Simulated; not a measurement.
Consider a 16-atom cell of (Ga,Zn)(As,Se) started in the zinc blende structure, site fractions Ga 0.875, Zn 0.125, As 0.875, Se 0.125, short-range order -0.14 among the nearest mixed sites of the first mixed sublattice (0 is random, a negative value favours unlike neighbours), space group R3m at the end, an ordered arrangement that its symmetry holds. Its start:

```yaml
crystal:
  lattice:
    - [-0.00074, 5.75288, 5.75288]
    - [5.75213, 0.00000, 5.75213]
    - [5.75213, 5.75213, 0.00000]
  atoms:
    - { symbol: Ga, position: [0.00395, 0.99708, 0.00189] }
    - { symbol: Ga, position: [0.00395, 0.99708, 0.49708] }
    - { symbol: Zn, position: [0.01211, 0.49596, 0.99596] }
    - { symbol: Ga, position: [0.00395, 0.50189, 0.49708] }
    - { symbol: Ga, position: [0.49262, 0.01045, 0.99847] }
    - { symbol: Ga, position: [0.49806, 0.00065, 0.50065] }
    - { symbol: Ga, position: [0.49262, 0.49847, 0.99847] }
    - { symbol: Ga, position: [0.49262, 0.49847, 0.51045] }
    - { symbol: As, position: [0.12359, 0.12753, 0.12444] }
    - { symbol: As, position: [0.12477, 0.12508, 0.62508] }
    - { symbol: As, position: [0.12359, 0.62444, 0.12444] }
    - { symbol: As, position: [0.12359, 0.62444, 0.62753] }
    - { symbol: As, position: [0.62578, 0.12438, 0.12545] }
    - { symbol: As, position: [0.62578, 0.12438, 0.62438] }
    - { symbol: Se, position: [0.62725, 0.62425, 0.12425] }
    - { symbol: As, position: [0.62578, 0.62545, 0.62438] }
```

The mixing enthalpy is taken against the end members in the zinc blende type, relaxed in the same cell and mesh.

Values marked by level come from PBE (plane waves to 420 eV, PAW); HSE06 (plane waves to 420 eV, PAW). Geometries and values that name no level are of the first. Scalar-relativistic, without spin–orbit coupling; PBE gaps are too small against experiment. Its k-point mesh 4×4×4, Fermi–Dirac width 0.01 eV. HSE06 ran on meshes of its own (3×3×3); its edges and gaps are taken over the mesh and over extra points off it, mostly where PBE has its edges.

```json
[
 {"end member": "GaAs", "weight": "0.875", "volume per atom (Å³)": "23.70", "PBE gap (eV)": "0.16"},
 {"end member": "ZnSe", "weight": "0.125", "volume per atom (Å³)": "23.56", "PBE gap (eV)": "1.15"}
]
```

Task: Predict the alloy's volume, bond lengths, mixing enthalpy and gap.

Result: 
```
Property                                                                                                Value
----------------------------------------------------------  -------------------------------------------------
volume per atom                                                                                      23.78 Å³
As–Ga bonds (within 1.22 times the sum of covalent radii)        2.484 Å on average, from 2.455 to 2.506 (25)
As–Zn bonds (within 1.22 times the sum of covalent radii)         2.442 Å on average, from 2.442 to 2.442 (3)
Ga–Se bonds (within 1.22 times the sum of covalent radii)         2.576 Å on average, from 2.576 to 2.576 (3)
Se–Zn bonds (within 1.22 times the sum of covalent radii)         2.569 Å on average, from 2.569 to 2.569 (1)
mixing enthalpy per site of the first mixed sublattice                                                 52 meV
departure of the mean lattice parameter from Vegard's line                           above it, by under 0.15 %
PBE gap over the mesh and listed points off it                                            closed or nearly so
HSE06 gap (3×3×3 mesh)                                                                                0.83 eV
```
